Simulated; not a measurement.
A structure of MoS2 on MoS2 on MoS2 (MoS2 trigonal-prismatic (1H); facing atoms over hollows or bridges) off equilibrium:

```yaml
crystal:
  lattice:
    - [3.15398, 0.00000, 0.00000]
    - [-1.57699, 2.73143, 0.00000]
    - [0.00000, 0.00000, 33.56000]
  atoms:
    - { symbol: S, position: [0.66667, 0.33333, 0.26818] }
    - { symbol: Mo, position: [0.33333, 0.66667, 0.31466] }
    - { symbol: S, position: [0.66667, 0.33333, 0.36114] }
    - { symbol: S, position: [0.00000, 0.00000, 0.45352] }
    - { symbol: Mo, position: [0.66667, 0.33333, 0.50000] }
    - { symbol: S, position: [0.00000, 0.00000, 0.54648] }
    - { symbol: S, position: [0.33333, 0.66667, 0.63886] }
    - { symbol: Mo, position: [0.00000, 0.00000, 0.68534] }
    - { symbol: S, position: [0.33333, 0.66667, 0.73182] }
```

All values below come from PBE+D3(BJ) (plane waves to 420 eV, PAW). Scalar-relativistic, without spin–orbit coupling; the runs are not spin-polarised. Its k-point mesh 12×12×1, Fermi–Dirac width 0.01 eV. A dipole correction is on.

Problem. What forces act on the atoms (eV/Å, in the order given)?

Solution. 
```
atom     Fx     Fy      Fz
----  -----  -----  ------
S1    0.000  0.000  -0.136
Mo2   0.000  0.000   0.060
S3    0.000  0.000   0.155
S4    0.000  0.000  -0.155
Mo5   0.000  0.000   0.017
S6    0.000  0.000   0.138
S7    0.000  0.000  -0.164
Mo8   0.000  0.000  -0.043
S9    0.000  0.000   0.128
```
